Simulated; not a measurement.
**What biaxial strain +1.12 %, plane normal [001], relaxed out of plane does to ZnS**

Take ZnS in the zinc blende structure (space group F-43m, No. 216; a = 5.4435 Å) as the base. Axes: x, y, z lie along the cube axes.

The change: biaxial strain +1.12 %, plane normal [001], relaxed out of plane (Cartesian); in-plane vectors clamped, the third vector and the atoms free.

Computed with plane-wave PAW DFT at the PBE level (unnamed code 420 eV), scalar-relativistic without spin-orbit coupling, earlier PAW set. k-mesh 10×10×10 (Γ-centred); smearing 0.05 eV (Fermi–Dirac).

| quantity | base | changed | shift |
|---|---|---|---|
| volume per atom | 20.16 Å³ | 20.35 Å³ | +0.19 Å³ |
| space group | F-43m (No. 216) | I-4m2 (No. 119) | – |
| shortest interatomic distance | 2.357 Å | 2.365 Å | +0.008 Å |
| energy relative to the base (free energy F) | 0 meV/atom | +1.4 meV/atom | +1.4 meV/atom |
| pressure (mean of the normal stresses, compression positive) | 0.01 GPa | -0.64 GPa | -0.643 GPa |
| band gap | 2.01 eV | 1.92 eV | -0.09 eV |
| gap character | direct at Γ | direct at Γ | – |
| electron mass | 0.17 mₑ (at Γ) | 0.17 mₑ (at Γ) | – |
| hole mass | – | 0.18 mₑ out of plane, 0.71 mₑ in plane (at Γ) | – |
| valence-band top at Γ (three highest levels, from the VBM) | 0.00, 0.00, 0.00 eV | 0.00, -0.08, -0.08 eV | – |
| valley order (the lowest conduction-band minima on the path, energy above the VBM, named in the base's zone) | Γ 2.01 eV; L along ⟨111⟩ 3.26 eV; X along ⟨100⟩ 3.45 eV | Γ 1.92 eV; L along [1-1-1] 3.18 eV; X along [001] 3.35 eV | – |
| out-of-plane strain | – | -1.30 % | – |
| ratio −ε⊥/ε∥ | – | 1.16 | – |

Cost of the whole job for the changed cell (relaxation, final SCF and bands): roughly 70 core-seconds.

Masses are band curvatures over ±0.01 Å⁻¹ around the edge. Stability against distortions was not tested. k-point labels follow each cell's own Brillouin zone.
